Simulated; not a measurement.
Start of a relaxation of In(As,Sb) alloy cell In2AsSb (zinc blende start), prepared with a machine-learned potential:

```
CELL_PARAMETERS angstrom
     -6.41235     6.41274     6.41236
      6.41251    -6.41305     6.41284
      6.41238     6.41308    -6.41268
ATOMIC_POSITIONS crystal
  In 0.00112 0.26602 0.75047
  In 0.01667 0.49954 0.51563
  In 0.01870 0.76732 0.26767
  In 0.24900 0.98370 0.73219
  In 0.01624 0.01669 0.01608
  In 0.25090 0.25078 0.50165
  In 0.26616 0.50103 0.25017
  In 0.48390 0.73294 0.73326
  In 0.25121 0.73341 0.98490
  In 0.49929 0.99950 0.51504
  In 0.48348 0.24928 0.25057
  In 0.73175 0.48297 0.74979
  In 0.48123 0.49894 0.98092
  In 0.73300 0.75103 0.50192
  In 0.76710 0.01865 0.26761
  In 0.75132 0.25075 0.98405
  As 0.24546 0.49585 0.99906
  As 0.25441 0.74908 0.74969
  As 0.25957 0.01288 0.50537
  Sb 0.49473 0.24936 0.99425
  As 0.25035 0.25978 0.26323
  As 0.49082 0.49537 0.74086
  As 0.49030 0.74915 0.49948
  Sb 0.74090 0.99069 0.99059
  Sb 0.49517 0.99493 0.25477
  As 0.74920 0.24501 0.74051
  Sb 0.75425 0.49968 0.50507
  Sb 0.00010 0.74514 0.99525
  Sb 0.74532 0.74582 0.24540
  Sb 0.00486 0.00958 0.74990
  As 0.01341 0.25508 0.50981
  Sb 0.01009 0.50005 0.25486
```

Calculation: PBE (plane waves to 420 eV, PAW). No spin–orbit coupling. Its k-point mesh 3×3×3, Fermi–Dirac width 0.01 eV.

Held fixed: nothing of the cell; free forces relaxed under 0.03 eV/Å.

**Question.** What does it relax into, and how much energy is released?

**Answer.** The energy falls by 0.209 eV, and the end has space group P1.

```
CELL_PARAMETERS angstrom
     -6.40915     6.40698     6.41080
      6.40992    -6.40506     6.40965
      6.41120     6.40710    -6.40888
ATOMIC_POSITIONS crystal
  In 0.00023 0.26106 0.75058
  In 0.00960 0.49815 0.50889
  In 0.01502 0.76342 0.26453
  In 0.24774 0.98497 0.73674
  In 0.01410 0.01333 0.01244
  In 0.25045 0.24954 0.50166
  In 0.26124 0.50151 0.24810
  In 0.49011 0.73605 0.73787
  In 0.25163 0.73861 0.98832
  In 0.49913 0.99808 0.50996
  In 0.48754 0.24811 0.24873
  In 0.73499 0.48850 0.75116
  In 0.48634 0.49928 0.98466
  In 0.73717 0.75136 0.50303
  In 0.76417 0.01793 0.26528
  In 0.75134 0.25186 0.98919
  As 0.24808 0.49801 0.99633
  As 0.25202 0.74392 0.74585
  As 0.25643 0.00589 0.50477
  Sb 0.49487 0.24811 0.99350
  As 0.25219 0.25682 0.25807
  As 0.49129 0.49454 0.74280
  As 0.49352 0.74789 0.49970
  Sb 0.74837 0.99782 0.99691
  Sb 0.49803 0.99751 0.25239
  As 0.74794 0.24789 0.74529
  Sb 0.74848 0.49861 0.50326
  Sb 0.00142 0.74807 0.99944
  Sb 0.74809 0.75141 0.24966
  Sb 0.00201 0.00438 0.75011
  As 0.00969 0.25604 0.50844
  Sb 0.00680 0.50132 0.25236
```
